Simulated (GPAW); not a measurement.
**GPAW run on MgZnCu (Imma, 6 atoms in the cell): self-consistent single point**

Method: LDA (Perdew-Wang 92), GPAW PAW datasets LDA (gpaw-data 1.0.1) (plane waves; GPAW).

The input file:

```python
from ase import Atoms
from ase.units import GPa
from gpaw import GPAW, PW, FermiDirac

atoms = Atoms(['Mg', 'Mg', 'Zn', 'Zn', 'Cu', 'Cu'],
              cell=[[-2.534993, 2.565956, 3.582377],
                    [2.534993, -2.565956, 3.582377],
                    [2.534993, 2.565956, -3.582377]],
              scaled_positions=[[0.123150, 0.873150, 0.250000],
                                [0.876850, 0.126850, 0.750000],
                                [0.500000, 0.500000, 0.500000],
                                [0.500000, 0.000000, 0.000000],
                                [0.500000, 0.500000, 0.000000],
                                [0.000000, 0.500000, 0.500000]],
              pbc=True)

calc = GPAW(mode=PW(850),
            xc='LDA',
            kpts=(5, 5, 5),
            occupations=FermiDirac(0.1),
            nbands=-14,
            symmetry={'symmorphic': False, 'tolerance': 0.0005},
            maxiter=150)

atoms.calc = calc

energy = atoms.get_potential_energy()
print('Energy (eV):', round(energy, 6))
forces = atoms.get_forces()
print('Forces (eV/Ang):')
print(forces.round(5))
stress = atoms.get_stress()
print('Stress (GPa, Voigt):', (stress / GPa).round(4))
```

Output, abridged:

```
Input parameters:
  kpts: [5 5 5]
  maxiter: 150
  mode: {ecut: 850.0,
         name: pw}
  nbands: -14
  occupations: {fixmagmom: False,
                name: fermi-dirac,
                width: 0.1}
  symmetry: {symmorphic: False,
             tolerance: 0.0005}

species:
  Mg:
    name: Magnesium
    Z: 12.0
    valence: 10
    core: 2
    charge: 0.0
    file: Mg.LDA.gz

    # Using partial waves for Mg as LCAO basis

  Zn:
    name: Zinc
    Z: 30.0
    valence: 12
    core: 18
    charge: 0.0
    file: Zn.LDA.gz

    # Using partial waves for Zn as LCAO basis

  Cu:
    name: Copper
    Z: 29.0
    valence: 11
    core: 18
    charge: 0.0
    file: Cu.LDA.gz

    # Using partial waves for Cu as LCAO basis

Reference energy: -198332.457536  # eV

Spin-paired calculation

site-packages/gpaw/utilities/gpts.py:44: UserWarning: Initial realspace grid (36,35,36) inconsistent with symmetries.
site-packages/gpaw/utilities/gpts.py:71: UserWarning: Using symmetrized grid: (36,36,36).

  warnings.warn('Using symmetrized grid: ({},{},{}).\n'.format(*N_c))
Convergence criteria:
 Maximum [total energy] change in last 3 cyles: 0.0005 eV / valence electron
 Maximum integral of absolute [dens]ity change: 0.0001 electrons / valence electron
 Maximum integral of absolute [eigenst]ate change: 4e-08 eV^2 / valence electron
 Maximum number of scf [iter]ations: 150

Symmetries present (total): 8
Symmetries with fractional translations: 4
125 k-points: 5 x 5 x 5 Monkhorst-Pack grid
27 k-points in the irreducible part of the Brillouin zone
       k-points in crystal coordinates                weights
   0:     0.00000000    0.00000000    0.00000000          1/125
   1:     0.20000000   -0.20000000   -0.20000000          2/125
   2:     0.20000000   -0.20000000    0.00000000          4/125
   [... 7 lines left out ...]
          ...
  26:     0.40000000    0.40000000    0.40000000          8/125

Wave functions: Plane wave expansion
  Cutoff energy: 850.000 eV
  Number of coefficients (min, max): 5177, 5265
  Pulay-stress correction: 0.000000 eV/Ang^3 (de/decut=0.000000)

Occupation numbers: Fermi-Dirac:
  width: 0.1000  # eV

Eigensolver

Densities:
  Coarse grid: 36*36*36 grid
  Fine grid: 72*72*72 grid
  Total Charge: 0.000000

Density mixing:
  Method: separate
  Backend: pulay
  Linear mixing parameter: 0.05
  old densities: 5
  Damping of long wavelength oscillations: 50

Hamiltonian:
  XC and Coulomb potentials evaluated on a 72*72*72 grid
  External potential:
    NoExternalPotential

Number of atoms: 6
Number of atomic orbitals: 52
Number of bands in calculation: 47
Number of valence electrons: 66
Bands to converge: occupied

Density initialized from atomic densities
  47 bands from LCAO basis set

Atomic positions and initial magnetic moments

Positions:
   0 Mg     2.534993   -1.282978    2.673528    ( 0.0000,  0.0000,  0.0000)
   1 Mg     0.000000    3.848934    0.908849    ( 0.0000,  0.0000,  0.0000)
   2 Zn     1.267497    1.282978    1.791189    ( 0.0000,  0.0000,  0.0000)
   3 Zn    -1.267497    1.282978    1.791189    ( 0.0000,  0.0000,  0.0000)
   4 Cu     0.000000    0.000000    3.582377    ( 0.0000,  0.0000,  0.0000)
   5 Cu     2.534993    0.000000    0.000000    ( 0.0000,  0.0000,  0.0000)

Unit cell:
           periodic     x           y           z      points  spacing
  1. axis:    yes   -2.534993    2.565956    3.582377    36     0.1159
  2. axis:    yes    2.534993   -2.565956    3.582377    36     0.1150
  3. axis:    yes    2.534993    2.565956   -3.582377    36     0.1002

  Lengths:   5.083674   5.083674   5.083674
  Angles:  120.178062 119.371231  90.392180

Effective grid spacing dv^(1/3) = 0.1259

     iter     time        total  log10-change:
                         energy   eigst   dens
iter:   1 --:--:--   -20.965361
iter:   2 --:--:--   -19.739537   -0.55  -1.33
iter:   3 --:--:--   -18.640196   -0.89  -1.40
iter:   4 --:--:--   -18.590813   -2.01  -1.66
iter:   5 --:--:--   -18.635851   -1.34  -1.79
iter:   6 --:--:--   -18.391230   -2.61  -2.18
iter:   7 --:--:--   -18.302701   -2.12  -2.31
iter:   8 --:--:--   -18.330519   -2.59  -2.54
iter:   9 --:--:--   -18.312505c  -3.72  -2.79
iter:  10 --:--:--   -18.290164   -3.00  -2.94
iter:  11 --:--:--   -18.291526c  -3.59  -3.29
iter:  12 --:--:--   -18.291128c  -5.39  -3.61
iter:  13 --:--:--   -18.290224c  -4.87  -3.62
iter:  14 --:--:--   -18.289873c  -4.51  -3.73
iter:  15 --:--:--   -18.289874c  -5.98  -4.23c
iter:  16 --:--:--   -18.289874c  -7.06  -4.26c
iter:  17 --:--:--   -18.289868c  -5.82  -4.27c
iter:  18 --:--:--   -18.289866c  -7.31  -4.46c
iter:  19 --:--:--   -18.289863c  -6.46  -4.52c
iter:  20 --:--:--   -18.289862c  -8.01c -4.61c

Converged after 20 iterations.

Dipole moment: (-0.000000, -0.000000, 0.000000) |e|*Ang

Energy contributions relative to reference atoms: (reference = -198332.457536)

Kinetic:        -45.819886
Potential:      +44.100329
External:        +0.000000
XC:             -16.445583
Entropy (-ST):   -0.048210
Local:           -0.100617
SIC:             +0.000000
--------------------------
Free energy:    -18.313968
Extrapolated:   -18.289862

Showing only first 2 kpts
 Kpt  Band  Eigenvalues  Occupancy
  0    31      5.06018    1.99954
  0    32      5.33812    1.99261
  0    33      7.04395    0.00002
  0    34      7.15375    0.00001

  1    31      5.20602    1.99802
  1    32      5.41407    1.98428
  1    33      6.18001    0.11236
  1    34      7.16257    0.00001

Fermi level: 5.89788

No gap
No difference between direct/indirect transitions
Energy (eV): -18.289862

Forces in eV/Ang:
  0 Mg    0.00000    0.00000   -0.03242
  1 Mg    0.00000   -0.00000    0.03242
  2 Zn   -0.00000   -0.00000    0.00000
  3 Zn    0.00000    0.00000    0.00000
  4 Cu    0.00000    0.00000    0.00000
  5 Cu    0.00000    0.00000    0.00000

Stress tensor:
     0.047958    -0.000000     0.000000
    -0.000000     0.051992     0.000000
     0.000000     0.000000     0.052562
Stress (GPa, Voigt): [ 7.6837  8.33    8.4213  0.      0.     -0.    ]
```

The run converged in 20 iterations. GPAW prints stress with tension positive.

The starting cell comes from a database of computed structures (which also holds hypothetical and non-ambient phases and stackings), without a prior relaxation at this level. Its lattice was rescaled by a random factor within 2.5 % of one. Spin polarisation is off. With a pressure of about -8 GPa the cell is away from its equilibrium volume at this level.

Cost on one core of a shared machine: roughly 3 min.
